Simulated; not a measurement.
System: CuI (P6₃mc, No. 186; start mp-569346; another space group than a measured phase of this formula). Method: r²SCAN (plane waves, PAW).

Input file:

Input:
```yaml
crystal:
  lattice:
    - [4.2144302608, 0.0, 0.0]
    - [-2.1072151304, 3.6498036683, 0.0]
    - [0.0, 0.0, 6.9533258424]
  atoms:
    - { symbol: Cu, position: [0.6666666667, 0.3333333333, 0.8733524248] }
    - { symbol: Cu, position: [0.3333333333, 0.6666666667, 0.3733524248] }
    - { symbol: I, position: [0.6666666667, 0.3333333333, 0.5016475752] }
    - { symbol: I, position: [0.3333333333, 0.6666666667, 0.0016475752] }
basis:
  ecutwfc: 560
  ecutrho_ratio: 4
  xc_grid: 3
kpoints:
  mp_grid: { grid: [12, 12, 6] }
hamiltonian:
  xc: r2scan
  dispersion: none
  pseudopotentials: { paw: { folder: ./paw }, kind: paw }
scf:
  occupations: { method: fermi_dirac, width: 0.01 }
output:
  forces: true
  stress: true
  eigenvalues: true
relax:
  f_tol: 0.004
  escape_saddle: false
  max_steps: 80
  cell: { stress_tol: 0.02, fix: [volume] }
```

The run printed, among other lines:

```
Relaxation: its limit of steps is 80 (relax.max_steps)
Crystal: 4 atoms, lattice volume = 106.955 Å³
Basis set: ecut = 560 eV, 3237 PW (Γ), exchange–correlation on 108×108×162 points (27 copies of the dense FFT grid, shifted against one another)
Bands: 44, of which v1, the nominal top of the filled ones, is band 36 counted from 1 (35 counted from 0)
Symmetry: 12 space group operations
Space group: P63mc (ITA 186), of the structure as read, at distance tolerance 4.7e-5 Å
k-points: 76 of 864 (time reversal used)
Initial density: superposition of atomic densities (chi_scale 0.1, normalization cell, long waves kept (reshape's long-wave potential 0.00 eV rms))
Functional: x = r2scan, c = r2scan; τ floored in thin density (d = 2e-4 eV/Å³)
SCF iter   1: F=—  HF=-28321.743362 eV  |F-HF|=—  |Δ(HF+E_count)|=         —  Δρ=1.02e-1  dr2=9.12e0  dr2_τ=5.87e-3
SCF iter   2: F=—  HF=-28319.944780 eV  |F-HF|=—  |Δ(HF+E_count)|=    1.80e0  Δρ=4.95e-2  dr2=1.24e0  dr2_τ=6.04e-2
  ...
SCF 1 converged in 10 iterations: F = -28319.499039 eV  dr2 = 3.13e-8
Crystal: 4 atoms, lattice volume = 106.955 Å³
Initial density: handed on by an earlier stage of this run
SCF iter   7: F=—  HF=-28319.499039 eV  |F-HF|=—  |Δ(HF+E_count)|=  4.00e-11  Δρ=1.82e-7  dr2=2.76e-11  dr2_τ=1.44e-12
SCF iter   8: F=-28319.499039 eV  HF=-28319.499039 eV  |F-HF|=0.00e0  |Δ(HF+E_count)|=  3.64e-12  Δρ=2.92e-8  dr2=1.26e-12  dr2_τ=1.63e-14
SCF 2 converged in 8 iterations: F = -28319.499039 eV  dr2 = 1.26e-12
SCF converged after 8 iterations
Free energy (F): -28319.499039 eV
Internal energy: -28319.499039 eV  (E = F + TS)
E sigma→0 (E₀):  -28319.499039 eV
Fermi energy:    9.453216 eV
--- Stress (GPa, compression-positive) ---
        0.925717       0.000000       0.000000
        0.000000       0.925717      -0.000000
       -0.000000       0.000000       0.954800
  P = ⅓ Tr σ = 0.9354 GPa (9.354 kbar)
```

The cell is one volume of an energy–volume scan, off the minimum.

The PAW data were made under PBE.

Note: the relaxation could not lower the start's symmetry, so the cell can be a saddle point above a distorted one.

Computing time: about 4 core-minutes (a rough figure).

A start named mp-… is a Materials Project structure, which can be a computed phase never made.
